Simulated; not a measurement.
For BeS (model structure, started from the CsCl type, Pm-3m, No. 221, 2 atoms in the cell), PBE (plane waves, PAW) gives:

```
Property                    Result
-------------------  -------------
lattice parameter a        2.926 Å
formation enthalpy   0.447 eV/atom
```

Problem. What does r²SCAN (PAW) give for the same quantities?

Solution. 
- lattice constant a: 2.942 Å (goes up by 0.5 %)
- formation enthalpy: 0.492 eV/atom (goes up by 0.045 eV/atom)

Changes are worked out from the printed values.

Unless a cell is named, each level is at its own relaxed cell (PBE 12.53, r²SCAN 12.74 Å³/atom).

The program's density-functional and Hartree–Fock values are scalar-relativistic unless marked +SOC, with PAW data made under PBE.

A model structure was made by putting elements into a prototype or built by hand; it is no filed structure, need not be a known phase, and can be a saddle point held by its symmetry.

The program is a quantum-chemistry and plane-wave code.
